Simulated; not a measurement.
## A computed series for CdTe: response to strain

The reference is CdTe in the zinc blende structure (space group F-43m, No. 216; a = 6.558 Å). Axes: x, y, z lie along the cube axes.

Strains are applied to the cell and any free atomic positions relax; under biaxial strain the out-of-plane vector relaxes too.

Calculations: r2SCAN, scalar-relativistic without spin-orbit coupling.

Candidates:
(a) biaxial strain +2.50 %, plane normal [001], relaxed out of plane
(b) biaxial strain +1.50 %, plane normal [001], relaxed out of plane
(c) biaxial strain +2.00 %, plane normal [001], relaxed out of plane
(d) biaxial strain +3.00 %, plane normal [001], relaxed out of plane

Question: Order them by out-of-plane strain, lowest first.

Answer: (d) biaxial strain +3.00 %, plane normal [001], relaxed out of plane (-4.17 %), (a) biaxial strain +2.50 %, plane normal [001], relaxed out of plane (-3.45 %), (c) biaxial strain +2.00 %, plane normal [001], relaxed out of plane (-2.74 %), (b) biaxial strain +1.50 %, plane normal [001], relaxed out of plane (-2.05 %)

Stability against distortions was not tested.
